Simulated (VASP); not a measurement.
## ZnSe: band gap against strain

ZnSe (zinc blende, F-43m, 21.630 Å³/atom and stress up to 0.15 GPa in the relaxed cell, cube axes along x, y and z) under an equal strain ε along x and y, with z held. LDA in VASP (plane waves, PAW), 480 eV, 10×10×10 Γ-centred mesh, Gaussian smearing 0.05 eV; ions are relaxed, or left where forces stay under 0.02 eV/Å, within the symmetry of each cell. Against the start cell, which lies near the measured one, the relaxed cell differs by -5.1 % in volume; the values below rest on it. Gaps are the smallest on the run's k-mesh, which can miss an edge that lies off it, without spin-orbit coupling; in all rows the valence edge lies at Γ and the conduction edge at Γ.

Here s stands for strain and Eg for gap.

```
strain (%)  gap (eV)
----------  --------
0.00           1.279
0.50           1.224
1.00           1.170
1.50           1.118
3.00               ?
```

Taking a straight line for Eg over the 4 complete rows: Means: s 0.75000, Eg 1.1978. About the means, the sum of products is -0.13425 and the sum of squares of s is 1.2500; the slope is their ratio. Least squares gives Eg = 1.2783 - 0.10740·s. Residuals (row less fit): 0.0007, -0.0006, -0.0009, 0.0008; standard error 0.0011 (degrees of freedom: 2). Over these rows the gap moves by -10.74 ± 0.10 eV per unit strain.

**Question.** Predict the withheld Eg at s = 3.00 from the fit, and compare with the calculation.

**Answer.** Eg = 1.2783 - 0.10740 × 3.0 = 0.9561 eV. The calculation gives 0.964 eV, 0.0079 eV above the prediction (2.5 % of the range of Eg in the table). The row lies outside the fitted rows, so this is an extrapolation. From the scatter of the fitted rows alone, a prediction at this place has a standard error of 0.0025 eV, so the miss is 3.2 times that.

A polynomial of degree 2 through the 6 other runs of the series gives 0.964 there, so most of the miss is curvature that the fit leaves out. Spin-orbit coupling is left out, which can shift this property for ZnSe. Rows are the converged runs of the series near zero and its far end; series whose fitted rows scatter by over a few per cent of the range, as at a crossing or softening among them, aren't shown in this form, nor equations of state whose B0' disagrees with the runs' pressures. Most that stay on the fit to the last digits aren't either.
